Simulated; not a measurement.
A structure of zinc blende CdS, (110) cell, strained to CdSe (CdS held in this type, which need not be the stable form; held in plane at the lattice of CdSe) off equilibrium:

```
CELL_PARAMETERS angstrom
      4.38166     0.00000     0.00000
      0.00000     6.19481     0.00000
      0.00000     0.00000     4.05780
ATOMIC_POSITIONS crystal
  Cd 0.00000 0.00000 0.00000
  S  0.50000 0.25000 0.00000
  Cd 0.50000 0.50000 0.50000
  S  0.00000 0.75000 0.50000
```

Calculation: PBE (plane waves to 420 eV, PAW). Spin–orbit coupling is left out. Its k-point mesh 7×5×8, Fermi–Dirac width 0.01 eV.

Question: What forces act on the atoms (eV/Å, in the order given), and what is the pressure?

Answer: 
| atom | Fx | Fy | Fz |
|---|---|---|---|
| Cd1 | 0.000 | 0.279 | 0.000 |
| S2 | 0.000 | -0.279 | 0.000 |
| Cd3 | 0.000 | 0.279 | 0.000 |
| S4 | 0.000 | -0.279 | 0.000 |

Pressure: -2.35 GPa.
